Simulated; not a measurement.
**Effect of 4 layers on MoSe2**

Base system: MoSe₂ in the 2H-MoS2 type structure (space group P6_3/mmc, No. 194; a = 3.2771 Å, c = 12.7318 Å; layered, stacked along the Cartesian z axis).

One thing is altered: a free-standing slab of 4 layers (12 atoms, 3 a layer) is cut normal to the stacking axis, with 15 Å of vacuum and the in-plane cell relaxed.

Computed with PBE-D3(BJ) (plane waves to 420 eV, PAW, no SOC). Γ-centred 12×12×1 mesh, Fermi–Dirac width 0.05 eV, for the changed cell.

The layer's space group (with vacuum) is P-3m1 (No. 164) and the band gap goes up by 0.11 eV (0.74 eV → 0.85 eV). The gap character comes out as indirect, Γ → K–Γ (45 % along) and the smallest direct gap goes up by 0.02 eV, from 1.46 eV to 1.48 eV. The hole mass (in plane) is 0.84 mₑ (at Γ) and the valence-band top at Γ (three highest levels, from the VBM) becomes 0.00, -0.12, -0.36 eV (base: 0.00, -0.68, -1.19 eV). The excess energy per area of both faces (slab less bulk energy over the cell's area: twice a surface energy) is 0.59 J/m² and the thickness between the outermost nuclei is 22.46 Å. The in-plane lattice parameter a stays essentially unchanged (3.277 Å against 3.279 Å).

Final structure:

```
CELL_PARAMETERS angstrom
      3.27876     0.00000     0.00000
      1.63938     2.83949     0.00000
      0.00000     0.00000    37.44569
ATOMIC_POSITIONS crystal
  Se 0.33333 0.33333 0.20010
  Mo 0.66667 0.66667 0.24484
  Se 0.33333 0.33333 0.28956
  Se 0.66667 0.66667 0.37026
  Mo 0.33333 0.33333 0.41494
  Se 0.66667 0.66667 0.45963
  Se 0.33333 0.33333 0.54037
  Mo 0.66667 0.66667 0.58506
  Se 0.33333 0.33333 0.62974
  Se 0.66667 0.66667 0.71044
  Mo 0.33333 0.33333 0.75516
  Se 0.66667 0.66667 0.79990
```

The excess energy carries the mismatch between the slab's and the bulk's meshes. Masses are band curvatures over ±0.01 Å⁻¹ around the edge. Whether these cells are dynamically stable was not tested. Labels are those of the standard path for the cell's own space group.

The program is a quantum-chemistry and plane-wave code.
